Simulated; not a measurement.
Start from GaN in the wurtzite structure (space group P6_3mc, No. 186; a = 3.218 Å, c = 5.243 Å). Axes: x lies along a and z along c of the hexagonal cell.

Calculations: PBE (PAW, spin-orbit coupling left out).

Modification: a pure shear with ε_xz = ε_zx = 0.0200; the atoms relax in the strained cell.

Predict the stress tensor and what it implies for the stiffness.

Stress of the strained cell less that of the base (GPa, compression positive):
```
  -0.12    0.00   -3.57
   0.00    0.06    0.00
  -3.57    0.00    0.12
```

Then −Δσ/γ with γ = 2ε = 0.0400 gives secant stiffness values (nonlinear terms included at this strain): C55 ≈ 89 GPa.

As a check, the harmonic strain energy −½ V₀ Δσ:ε is 5.2 meV/atom; the computed energy rise is 5.3 meV/atom.

No phonon test of stability was made.
